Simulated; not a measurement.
**Effect of biaxial strain +0.21 %, plane normal [001], relaxed out of plane on YCo2**

Take YCo2 in the cubic Laves (MgCu2 type) structure (space group Fd-3m, No. 227; a = 7.052 Å; ferromagnetic) as the base. Axes: x, y, z lie along the cube axes.

The change: tensile biaxial strain of 0.21 % in the plane normal to [001], as in epitaxy on a mismatched substrate; the out-of-plane cell vector and the atoms relax.

Computed with PBEsol, spin-orbit coupling left out. Settings: 12×12×12 k-points, 0.05 eV Fermi–Dirac smearing.

```json
[
 {"quantity": "volume per atom", "base": "14.61 Å³", "changed": "14.63 Å³", "shift": "+0.02 Å³"},
 {"quantity": "space group", "base": "Fd-3m (No. 227)", "changed": "I4_1/amd (No. 141)", "shift": "–"},
 {"quantity": "energy relative to the base (free energy F)", "base": "0 meV/atom", "changed": "+0.1 meV/atom", "shift": "+0.1 meV/atom"},
 {"quantity": "pressure (mean of the normal stresses, compression positive)", "base": "0.0 GPa", "changed": "-0.2 GPa", "shift": "-0.2 GPa"},
 {"quantity": "band gap", "base": "zero", "changed": "zero", "shift": "–"},
 {"quantity": "magnetic state", "base": "ferromagnetic", "changed": "ferromagnetic", "shift": "–"},
 {"quantity": "largest site moment", "base": "1.03 μB", "changed": "1.03 μB", "shift": "+0.006 μB"},
 {"quantity": "out-of-plane strain (rough)", "base": "–", "changed": "-0.26 %", "shift": "–"},
 {"quantity": "mean in-plane stress (compression positive) (rough)", "base": "–", "changed": "-0.3 GPa", "shift": "–"}
]
```

The magnetic state is the one reached from the starting moments; real YCo2 is an exchange-enhanced paramagnet without ordered moments, so the ferromagnetism here is PBEsol's, not the material's. Without a gap, meshes like the base's 12×12×12 leave anisotropic stresses uncertain by several tenths of a GPa, and small strain energies with them. Stability against distortions was not tested.
